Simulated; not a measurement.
```xyz
28
Lattice="4.2147 0.0000 0.0000 0.0000 4.2147 0.0000 0.0000 0.0000 44.9416" Properties=species:S:1:pos:R:3 pbc="T T T"
Ga     0.0000     0.0000    -0.1723
Sb     2.1074     0.0000     1.4373
Ga     2.1074     2.1074     3.0418
Sb     0.0000     2.1074     4.6316
In     0.0000     0.0000     6.4805
As     2.1074     0.0000     8.0777
In     2.1074     2.1074     9.6925
As     0.0000     2.1074    11.2911
In     0.0000     0.0000    12.8998
As     2.1074     0.0000    14.5006
In     2.1074     2.1074    16.1069
As     0.0000     2.1074    17.7087
In     0.0000     0.0000    19.3140
As     2.1074     0.0000    20.9165
In     2.1074     2.1074    22.5210
As     0.0000     2.1074    24.1242
In     0.0000     0.0000    25.7281
As     2.1074     0.0000    27.3320
In     2.1074     2.1074    28.9352
As     0.0000     2.1074    30.5398
In     0.0000     0.0000    32.1424
As     2.1074     0.0000    33.7477
In     2.1074     2.1074    35.3498
As     0.0000     2.1074    36.9558
In     0.0000     0.0000    38.5574
As     2.1074     0.0000    40.1642
In     2.1074     2.1074    41.7643
As     0.0000     2.1074    43.3861
```

Method: PBE (plane waves to 420 eV, PAW). No spin–orbit coupling; with elements this heavy it can move edges by tenths of an eV. Its k-point mesh 7×7×1, Fermi–Dirac width 0.01 eV.

Problem. This cell holds two materials in layers. Name them, and give its gap.

Solution. A (001) superlattice of 2 double layers of GaSb and 12 of InAs (both in the zinc blende type), in-plane lattice that of InP; the cell holds Ga2Sb2In12As12; its two interfaces are unlike, and offsets are their mean.
strain of bulk GaSb held on this lattice, in plane and along the normal: -4.09 %, then +3.34 %
strain of bulk InAs held on this lattice, in plane and along the normal: -3.66 %, then +3.74 %
PBE gap of the superlattice over the mesh and listed points off it: closed, bands overlapping by 0.1 eV
